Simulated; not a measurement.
Migration barriers of dopant-vacancy pairs in nitrides: PBE bands (plane waves to 420 eV, PAW, climbing-image NEB) beside r2SCAN single points (500 eV) at the PBE geometries. Forward barriers of single hops from the lowest site run, static nuclei, no finite-size correction. The rows are a random draw from the bands that converged and passed our checks of state and shape. Saddle orders were checked for a part of the study's bands only and are not shown. Vacancies start on their lattice site; split forms were not set up. Spin-orbit coupling is left out.

```
Defect                                                                                                                                                                                 Route  Hop (Å), direction in the unit cell  End over start, densest mesh run (eV)                               Cell and PBE mesh  r2SCAN k-points  PBE (eV)
----------------------------------------------------------------  --------------------------------------------------------------------------------------------------------------------------  -----------------------------------  -------------------------------------  ----------------------------------------------  ---------------  --------
C-vacancy pair (C on N, N vacant) in wurtzite GaN, charge 0                                         a nearby N jumps into the vacancy (C-vacancy distance between ideal sites 3.21 → 4.55 Å)     3.20 along (-1.00, -0.99, -0.01)                                   0.25  72 sites, one k-point at (0.125, 0.250, 0.250)        same mesh      3.58
Y-vacancy pair (Y on Ti, Ti vacant) in rock-salt TiN, charge 0                                  Y changes places with the vacancy (Y-vacancy distance between ideal sites 3.00 Å throughout)        2.83 along (0.00, 0.47, 0.47)                                   0.00                         64 sites, 2×2×2 shifted        same mesh      3.40
La-vacancy pair (La on Mo, Mo vacant) in MoN (P-6m2), charge 0                                La changes places with the vacancy (La-vacancy distance between ideal sites 2.85 Å throughout)        2.19 along (0.00, 0.00, 0.77)                                   0.00                 54 sites, 2×2×2 shifted along c        same mesh      1.03
Cu-vacancy pair (Cu on W, W vacant) in WN (P-6m2), charge 0                                   Cu changes places with the vacancy (Cu-vacancy distance between ideal sites 2.87 Å throughout)        1.57 along (0.00, 0.55, 0.00)                                   0.00                 54 sites, 2×2×2 shifted along c        same mesh      0.10
Si-vacancy pair (Si on Ti, Ti vacant) in rock-salt TiN, charge 0                              Si changes places with the vacancy (Si-vacancy distance between ideal sites 3.00 Å throughout)        2.79 along (0.00, 0.46, 0.46)                                   0.00                         64 sites, 2×2×2 shifted        same mesh      0.97
O-vacancy pair (O on N, N vacant) in zinc-blende BN, charge 0     a nearby N jumps into the vacancy (O-vacancy distance between ideal sites 2.56 Å throughout) (strongly reconstructed ends)       2.59 along (-0.51, 0.51, 0.00)                                   0.00                         64 sites, 2×2×2 shifted        same mesh      5.83
La-vacancy pair (La on Ti, Ti vacant) in rock-salt TiN, charge 0                              La changes places with the vacancy (La-vacancy distance between ideal sites 3.00 Å throughout)        2.57 along (0.00, 0.43, 0.43)                                   0.00                         64 sites, 2×2×2 shifted        same mesh      1.94
O-vacancy pair (O on N, N vacant) in zinc-blende BN, charge 0         a nearby N jumps into the vacancy (O-vacancy distance between ideal sites 2.56 → 4.44 Å) (strongly reconstructed ends)        2.71 along (0.54, 0.00, 0.52)                                   1.55                         64 sites, 2×2×2 shifted        same mesh      6.46
```

**Question.** What does r2SCAN give for each row, and how does it differ from PBE over these rows?

**Answer.** In the order of the rows: 3.94, 3.44, 1.08, 0.03, 0.75, 6.06, 1.95, 6.71 eV. Against PBE it lies higher in 5 of 8 rows and lower in 2 (differences over 0.03 eV). The mean difference is +0.08 eV (median +0.05) and the mean size 0.15 eV; the largest, +0.36 eV, is in row 1.
